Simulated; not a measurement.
Start of a relaxation of (Ru,Co) alloy cell CoRu7 (hexagonal close-packed start) (started ferromagnetic), prepared with a machine-learned potential:

```xyz
32
Lattice="1.3484 -7.0355 -4.2843 -1.3469 7.0366 -4.2856 6.7628 2.3497 4.2835" Properties=species:S:1:pos:R:3 pbc="T T T"
Ru     1.4080    -0.7962    -3.2021
Ru     0.0233     1.5755    -3.2191
Ru     1.3375    -5.5037    -3.1973
Co     2.7385     6.2820    -3.2075
Co     2.7408     1.5855    -3.2183
Ru     2.7047     1.5354     1.1098
Ru     1.4024     3.8419    -3.2340
Ru     2.7215    -3.1334    -3.1995
Ru     0.0611     6.2653    -3.2275
Ru     6.6935    -0.7687     1.0233
Ru     5.3948     1.5441     1.0772
Ru     3.9744     3.9561    -3.3133
Ru     4.0101     3.9553     1.1477
Ru     4.0458    -0.7530    -3.2005
Ru     5.3948     6.2354     1.1065
Ru     5.3662     1.5983    -3.2052
Ru     2.8133    -1.6070    -0.9992
Ru     1.3826     0.7824    -1.1422
Ru     1.3898     0.8123    -5.2806
Ru     4.0445     5.4846    -1.1233
Ru     4.0543     0.7169    -1.0456
Ru     4.0135     0.8045    -5.3406
Ru     2.7429     3.0843    -1.0892
Co     4.0505    -3.9391    -1.0801
Ru     2.7498    -1.5681    -5.4299
Ru     0.0252     3.1407    -5.4012
Ru     6.7787     0.7945     3.2437
Ru     5.3638     3.1610    -1.0704
Ru     6.7024    -3.8568    -1.0858
Co     5.3842    -1.5361    -1.0641
Ru     1.3138    -3.9080    -5.3259
Ru     6.7496     0.7899    -1.1034
```
Starting moments (μB, in the order of the record's atoms Ru Ru Ru Co Co Ru Ru Ru Ru Ru Ru Ru Ru Ru Ru Ru Ru Ru Ru Ru Ru Ru Ru Co Ru Ru Ru Ru Ru Co Ru Ru): 0.0 0.0 0.0 1.7 1.7 0.0 0.0 0.0 0.0 0.0 0.0 0.0 0.0 0.0 0.0 0.0 0.0 0.0 0.0 0.0 0.0 0.0 0.0 1.7 0.0 0.0 0.0 0.0 0.0 1.7 0.0 0.0.

Computed with PBE (plane waves to 420 eV, PAW). Scalar-relativistic, without spin–orbit coupling. Its k-point mesh 5×5×5, Fermi–Dirac width 0.05 eV.

Held fixed: nothing of the cell; free forces relaxed under 0.03 eV/Å.

What does it relax into, and how much energy is released?

The energy falls by 0.462 eV, and the end has space group P1.

```xyz
32
Lattice="1.3451 -7.0056 -4.2545 -1.3380 7.0116 -4.2620 6.7332 2.3388 4.2510" Properties=species:S:1:pos:R:3 pbc="T T T"
Ru     1.3659    -0.7681    -3.1914
Ru     0.0231     1.5602    -3.1930
Ru     1.3483    -5.4555    -3.1948
Co     2.7150     6.2421    -3.1953
Co     2.6969     1.5635    -3.1958
Ru     2.7019     1.5641     1.0762
Ru     1.3896     3.8848    -3.2075
Ru     2.7080    -3.1249    -3.1898
Ru     0.0224     6.2276    -3.1931
Ru     6.6985    -0.7838     1.0446
Ru     5.3718     1.5397     1.0633
Ru     4.0028     3.9128    -3.2323
Ru     4.0227     3.9265     1.0748
Ru     4.0592    -0.7707    -3.1872
Ru     5.3724     6.2253     1.0613
Ru     5.3659     1.5800    -3.2026
Ru     2.7482    -1.5662    -1.0476
Ru     1.3666     0.7760    -1.0708
Ru     1.3738     0.7990    -5.3102
Ru     4.0283     5.4715    -1.0904
Ru     4.0367     0.7588    -1.0590
Ru     4.0180     0.7879    -5.3200
Ru     2.7017     3.0875    -1.0771
Co     4.0425    -3.8997    -1.0667
Ru     2.7180    -1.5511    -5.3345
Ru     0.0193     3.1191    -5.3285
Ru     6.7419     0.7836     3.1890
Ru     5.3777     3.1325    -1.0689
Ru     6.7053    -3.8704    -1.0770
Co     5.3719    -1.5467    -1.0657
Ru     1.3392    -3.8846    -5.3240
Ru     6.7300     0.7837    -1.0721
```
Starting moments (μB, in the order of the record's atoms Ru Ru Ru Co Co Ru Ru Ru Ru Ru Ru Ru Ru Ru Ru Ru Ru Ru Ru Ru Ru Ru Ru Co Ru Ru Ru Ru Ru Co Ru Ru): 0.0 0.0 0.0 1.7 1.7 0.0 0.0 0.0 0.0 0.0 0.0 0.0 0.0 0.0 0.0 0.0 0.0 0.0 0.0 0.0 0.0 0.0 0.0 1.7 0.0 0.0 0.0 0.0 0.0 1.7 0.0 0.0.
